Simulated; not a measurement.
The structure below was relaxed with PBEsol, spin-orbit coupling left out.

```xyz
4
Lattice="-1.5125 1.5125 7.2791 1.5125 -1.5125 7.2791 1.5125 1.5125 -7.2791" Properties=species:S:1:pos:R:3 pbc="T T T"
Nb     0.0000     0.0000    11.0699
Nb     0.0000     1.5125     0.1512
Ru     0.0000     0.0000     2.2655
Ru     0.0000     1.5125     5.9050
```

Find the space group and the Wyckoff positions.

Space group I4₁md (No. 109); a = b = 3.0251 Å, c = 14.5582 Å, α = β = γ = 90.00°

```tsv
atom	site	symmetry	x	y	z
Nb	4a	2mm.	0.0000	0.0000	0.5104
Ru	4a	2mm.	0.0000	0.0000	0.9056
```

The origin along c is free in this polar space group, so all z may be shifted together by any amount; the table's origin is shifted from that of the cell above.

A substituted structure can be a hypothetical phase: it was relaxed in the symmetry of its start and not tested for stability. No spin polarisation for NbRu. NbRu changed shape or symmetry markedly on relaxing and may have left the parent's structure type.
